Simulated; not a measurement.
Unnamed-code run on the (001) slab of Hf (cut from a parent of space group no. 194; 4 atoms in the cell): self-consistent single point.

Method: PBE (plane waves, PAW; the unnamed code).

The change in words: vacuum of 5 angstrom (first run: 14 Å). Reference geometry:
```
Hf
1.0
    3.20595     0.00000     0.00000
   -1.60298     2.77643     0.00000
    0.00000     0.00000    21.61289
Hf
4
Direct
  0.66667   0.33333   0.32388
  0.33333   0.66667   0.44129
  0.66667   0.33333   0.55870
  0.33333   0.66667   0.67612
```

Reference input (self-consistent single point, DFT, PBE, plane waves, default PAW files): basis.ecutwfc = 420 eV; kpoints.mp_grid.grid = 11 11 1; hamiltonian.xc = pbe; hamiltonian.pseudopotentials = {kind: paw} (the program's default PAW files); scf.occupations.method = fermi_dirac; scf.occupations.width = 0.1 eV. This run's input differs from it in these lines:

Unnamed-code input:
```diff
@@ -5,8 +5,8 @@
     - [-1.60297500, 2.77643400, 0.00000000]
-    - [0.00000000, 0.00000000, 21.61289400]
+    - [0.00000000, 0.00000000, 12.61288300]
   atoms:
-    - { symbol: Hf, position: [0.66666700, 0.33333300, 0.32388100] }
-    - { symbol: Hf, position: [0.33333300, 0.66666700, 0.44129200] }
-    - { symbol: Hf, position: [0.66666700, 0.33333300, 0.55870300] }
-    - { symbol: Hf, position: [0.33333300, 0.66666700, 0.67611900] }
+    - { symbol: Hf, position: [0.66666700, 0.33333300, 0.19821000] }
+    - { symbol: Hf, position: [0.33333300, 0.66666700, 0.39940000] }
+    - { symbol: Hf, position: [0.66666700, 0.33333300, 0.60059100] }
+    - { symbol: Hf, position: [0.33333300, 0.66666700, 0.80179000] }
 basis:
```

The program printed (abridged):

```
SCF iter   1: F=—  HF=-62883.782632 eV  |F-HF|=—  |Δ(HF+E_count)|=         —  Δρ=9.50e-3  dr2=2.05e0  ethr=1.77e-3  ⟨swp⟩=4.2  Hψ=2912  notcnv=0
all-band conjugate gradients solve this SCF's bands
preconditioner: auto → LDOS
SCF iter   2: F=—  HF=-62883.726240 eV  |F-HF|=—  |Δ(HF+E_count)|=   5.64e-2  Δρ=2.60e-3  dr2=2.99e-2  ethr=1.77e-3  ⟨swp⟩=2.0  Hψ=1291  notcnv=0  defer=4
   [... lines left out ...]
SCF iter   6: F=—  HF=-62883.724357 eV  |F-HF|=—  |Δ(HF+E_count)|=   2.70e-5  Δρ=6.63e-5  dr2=1.12e-5  ethr=6.49e-8  ⟨swp⟩=2.1  Hψ=1850  notcnv=0  defer=4
SCF iter   7: F=—  HF=-62883.724354 eV  |F-HF|=—  |Δ(HF+E_count)|=   2.25e-6  Δρ=2.34e-5  dr2=1.17e-6  ethr=1.08e-8  ⟨swp⟩=2.1  Hψ=1835  notcnv=0  defer=4
SCF iter   8: F=—  HF=-62883.724355 eV  |F-HF|=—  |Δ(HF+E_count)|=   9.39e-8  Δρ=8.42e-6  dr2=1.48e-7  ethr=1.12e-9  ⟨swp⟩=2.2  Hψ=1737  notcnv=0  defer=4
SCF iter   9: F=-62883.724355 eV  HF=-62883.724355 eV  |F-HF|=2.88e-9  |Δ(HF+E_count)|=   2.02e-9  Δρ=2.80e-6  dr2=1.01e-8  ethr=9.62e-11  ⟨swp⟩=6.8  Hψ=4155  notcnv=0
SCF 1 converged in 9 iterations: F = -62883.724355 eV  dr2 = 1.01e-8
Free energy (F): -62883.724355 eV
Internal energy: -62883.531390 eV  (E = F + TS)
E sigma→0 (E₀):  -62883.627872 eV
Entropy (-TS):   -0.192965 eV (-48.241 meV/atom)
Fermi energy:    15.158585 eV
--- Forces (eV/Å), atoms counted from 1 ---
  atom   1  Hf     0.00000000     0.00000000     0.16669797
  atom   2  Hf     0.00000000    -0.00000000    -0.57481990
  atom   3  Hf     0.00000000     0.00000000     0.57481990
  atom   4  Hf     0.00000000    -0.00000000    -0.16669797
--- Stress (GPa, compression-positive) ---
       -3.227378      -0.000000       0.000000
       -0.000000      -3.227378       0.000000
        0.000000       0.000000      -4.780078
  P = ⅓ Tr σ = -3.7449 GPa (-37.449 kbar)
  The stress holds the Pulay correction. Without it, at fixed plane waves, as pw.x and ABINIT print it: P = -3.7796 GPa
```

The run converged in 9 iterations. Against the reference run the free energy drops by 57.2 meV/atom and the largest force goes from 0.828 to 0.575 eV/Å.

The starting cell has typed, rounded lattice constants, without a prior relaxation at this level. The slab is cut from that crystal, and its faces are unrelaxed. Its lattice was rescaled by up to half a per cent. Spin-orbit coupling is off.
